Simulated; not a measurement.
Calculation: PBE-D3(BJ) (plane waves to 420 eV, PAW). Electronic energies at 0 K: ends relaxed, saddle points by climbing-image NEB or a search from the band's top, no zero-point energy. Cells are small and meshes coarse, so shifts of a tenth of an eV or more with better settings are possible. Spin is allowed only where an open shell was expected (on metallic slabs mostly not); no spin-orbit coupling or Hubbard U; each saddle point has one imaginary mode, from vibrations of only some of the atoms; each end was relaxed from one prepared geometry.

Reference case. Model: monolayer graphene, 5x5 cell, one far atom fixed; cell 12.3 x 12.3 Å at 60°; in-plane lattice constant set by hand. Elementary step: TMG dissociates at its Ga-C bond, Ga on C and C on C (ending with C(24)-C(a1), C(25)-Ga(a0)). Result: barrier 2.83 eV, reaction energy +2.17 eV, adsorption energy -0.48 eV.

Task: Now the reagent changes on the same surface: CH4 dissociates at its C-H bond, C on C and H on C (ending with C(24)-H(a1), C(25)-C(a0)). How do the barrier and the reaction energy move against the reference?

Result: The barrier grows by 1.42 eV and the reaction energy grows by 0.31 eV: barrier 4.26 eV, reaction energy +2.48 eV, adsorption energy -0.14 eV. At the top the H already sits on the sheet (C-H 1.12 Å) while the methyl is still 2.9 Å from its carbon, nearly a free radical. Such a top comes out too high if spin polarisation is left out, so this barrier is rough.

Task: Now the reagent changes on the same surface: B2H6 dissociates at its B-H bond, H on C and B on C (ending with C(24)-B(a0), C(25)-H(a4)). How do the barrier and the reaction energy move against the reference?

Result: The barrier stays essentially unchanged and the reaction energy is nearly the same: barrier 2.82 eV, reaction energy +2.12 eV, adsorption energy -0.25 eV.

Here TMG is trimethylgallium.
